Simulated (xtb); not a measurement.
xtb 6.7.1, GFN2-xTB: Ni(hfac)(fmdH)(NH3)2, charge 0, multiplicity 3, 29 atoms. The geometry is a generated start, not checked to be a minimum at this level.

```json
{
 "method": "GFN2-xTB",
 "--acc": "1 (default)",
 "--etemp (K)": "300 (default)",
 "detailed input (--input)": "none: ANC optimiser, Lindh (1995) Hessian, microcycle=20, maxdispl=1.0, hlow=0.01 (default)",
 "basis_functions": "92",
 "valence_electrons": "118"
}
```

```xyz
29

Ni     0.8171    -0.3459     0.8663
F      1.4189     2.9536    -2.4213
C      0.1424     2.5652    -2.3103
F     -0.3588     2.5112    -3.5532
F     -0.5104     3.5553    -1.6765
C      0.0162     1.2251    -1.5435
C     -1.1677     0.5200    -1.7696
C     -1.4373    -0.6535    -1.0610
C     -2.8237    -1.2761    -1.3617
F     -3.1084    -2.2961    -0.5489
F     -3.8199    -0.3843    -1.2338
F     -2.8923    -1.7455    -2.6190
O     -0.7290    -1.2554    -0.2391
O      0.9634     0.9421    -0.7925
H     -1.9000     0.9075    -2.4566
C     -0.7411    -0.5798     2.6962
N     -0.6224     0.5812     2.0984
N      0.2874    -1.3826     2.5819
H     -1.6276    -0.8403     3.2907
H     -1.4452     1.1721     2.0763
H      0.1694    -2.3217     2.9422
N      2.3349     0.8522     1.7755
H      2.9398     0.3829     2.4389
H      1.7982     1.5671     2.2594
H      2.8852     1.2901     1.0433
N      2.2154    -1.8052     0.0034
H      1.6150    -2.5747    -0.2790
H      2.9380    -2.1607     0.6187
H      2.6425    -1.4039    -0.8250
```

Charge 0 and multiplicity 3 are set for this test and not shown to be the ground state. GFN-xTB has no spin term: --uhf 2 sets the occupations alone.

The structure is relaxed from this start with --opt LEVEL for the levels crude, sloppy, loose, lax, normal, tight, vtight, extreme, once each. Up to the end of the extreme run atoms move by at most 0.52 Å along an axis.

What is the loosest level that ends within 1 meV of the extreme run, and how many cycles does it take?

normal: 20 cycles against 43, ending 0.59 meV above.

```json
[
 {"level": "crude", "cycles": "1", "energy above the extreme run (meV)": "11", "gradient norm (eV/Å)": "0.097"},
 {"level": "sloppy", "cycles": "1", "energy above the extreme run (meV)": "11", "gradient norm (eV/Å)": "0.097"},
 {"level": "loose", "cycles": "1", "energy above the extreme run (meV)": "11", "gradient norm (eV/Å)": "0.097"},
 {"level": "lax", "cycles": "1", "energy above the extreme run (meV)": "11", "gradient norm (eV/Å)": "0.097"},
 {"level": "normal", "cycles": "20", "energy above the extreme run (meV)": "0.59", "gradient norm (eV/Å)": "0.040"},
 {"level": "tight", "cycles": "30", "energy above the extreme run (meV)": "0.055", "gradient norm (eV/Å)": "0.0090"},
 {"level": "vtight", "cycles": "35", "energy above the extreme run (meV)": "0.010", "gradient norm (eV/Å)": "0.0084"},
 {"level": "extreme", "cycles": "43", "energy above the extreme run (meV)": "—", "gradient norm (eV/Å)": "0.0015"}
]
```
